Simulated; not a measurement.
## Li2S under a change: tensor shear ε_xy = +1.71 %

The reference is Li$_{2}$S in the anti-fluorite structure (space group Fm-3m, No. 225; a = 5.706 Å). Axes: x, y, z lie along the cube axes.

Now apply this change: tensor shear ε_xy = +1.71 % (engineering shear γ = 0.0342); the atoms relax in the strained cell.

All numbers come from PBE, no SOC. Γ-centred 10×10×10 mesh, Fermi–Dirac width 0.05 eV.

The volume per atom is nearly the same (15.48 Å³ against 15.47 Å³) and the space group changes from Fm-3m (No. 225) to Immm (No. 71). The shortest interatomic distance decreases by 0.0222 Å to 2.448 Å and the energy increases by 1.9 meV/atom. The pressure (mean of the normal stresses, compression positive) hardly moves (0.0 kbar against 0.4 kbar) and the band gap decreases by 0.07 eV to 3.32 eV. The gap character is indirect, Γ → X and the smallest direct gap decreases by 0.09 eV to 4.16 eV. The electron mass is still 0.64 mₑ along k, 0.34 mₑ across (at X) and the valence-band top at Γ (three highest levels, from the VBM) becomes 0.00, -0.07, -0.12 eV (base: 0.00, 0.00, 0.00 eV). The largest internal atomic displacement amounts to 0.010 Å and the stress (xx, yy, zz, yz, xz, xy; compression positive) comes out as (0.04, 0.04, 0.04, 0.00, 0.00, -1.14) GPa.

Final structure:

```xyz
3
Lattice="0.0488 2.8528 2.8528 2.8528 0.0488 2.8528 2.9016 2.9016 0.0000" Properties=species:S:1:pos:R:3 pbc="T T T"
Li     1.4508     1.4508     1.4164
Li     4.3524     4.3524     4.2893
S      0.0000     0.0000     0.0000
```

Masses are band curvatures over ±0.01 Å⁻¹ around the edge. Along k means along the line from Γ to the band edge. Stability against distortions was not tested. k-point labels follow each cell's own Brillouin zone.
